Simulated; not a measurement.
B on the Si site + O vacancy (B_Si+V_O) in alpha quartz (start: the Si site; O 1.63 Å away; 243-site cell, Γ-point sampling). All values below come from PBE, PAW (plane waves to 420 eV). Total energies of the localised charge states, counted from that of charge +1, and their image corrections (point charge with alignment); the host's valence-band maximum lies at 1.990 eV on the cells' energy zero and its gap is 5.68 eV.

```csv
charge,moment (μB),E − E(first) (eV),correction (eV)
+1,not spin-polarised,0.000,0.166
0,1.0,5.786,0.000
```

Task: Derive the transition levels above the valence-band maximum and say which of them are thermodynamic.

Result: A level is the Fermi energy at which two charges have equal formation energy: ε(q/q′) = [E(q′) + corr(q′) − E(q) − corr(q)] / (q − q′) − E_VBM.
ε(+1/0) = [(5.786 + 0.000) − (0.000 + 0.166)] / 1 − 1.990 = 3.63 eV
Thermodynamic levels at least 0.1 eV inside the gap: (+1/0) at 3.63 eV. They hold to tenths of an eV in this cell. Charges with a result: +1, 0. Others weren't obtained, and one of them could lie lower, also by skipping a charge. The geometries come from one start. Flagged in the runs: a host whose relaxation on this sampling wasn't shown to rest, a strain field that reaches the edge of the cell, zone-centre sampling.
